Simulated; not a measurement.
A structure of PtTe2 on PtTe2 (PtTe2 octahedral (1T); facing atoms over hollows or bridges) off equilibrium:

```yaml
crystal:
  lattice:
    - [3.97348, 0.00000, 0.00000]
    - [-1.98674, 3.44113, 0.00000]
    - [0.00000, 0.00000, 26.86000]
  atoms:
    - { symbol: Te, position: [0.66667, 0.33333, 0.33507] }
    - { symbol: Pt, position: [0.00000, 0.00000, 0.38682] }
    - { symbol: Te, position: [0.33333, 0.66667, 0.43857] }
    - { symbol: Te, position: [0.50000, 0.16667, 0.56143] }
    - { symbol: Pt, position: [0.16667, 0.50000, 0.61318] }
    - { symbol: Te, position: [0.83333, 0.83333, 0.66493] }
```

Computed with PBE+D3(BJ) (plane waves to 420 eV, PAW). Scalar-relativistic, without spin–orbit coupling. Its k-point mesh 12×12×1, Fermi–Dirac width 0.05 eV. A dipole correction is on.

Q: What forces act on the atoms (eV/Å, in the order given)?

A: 
```json
[
 {"atom": "Te1", "Fx": "-0.013", "Fy": "-0.045", "Fz": "-0.223"},
 {"atom": "Pt2", "Fx": "0.010", "Fy": "0.036", "Fz": "0.144"},
 {"atom": "Te3", "Fx": "0.007", "Fy": "-0.077", "Fz": "0.261"},
 {"atom": "Te4", "Fx": "0.000", "Fy": "0.083", "Fz": "-0.292"},
 {"atom": "Pt5", "Fx": "0.009", "Fy": "-0.011", "Fz": "-0.107"},
 {"atom": "Te6", "Fx": "-0.013", "Fy": "0.014", "Fz": "0.217"}
]
```
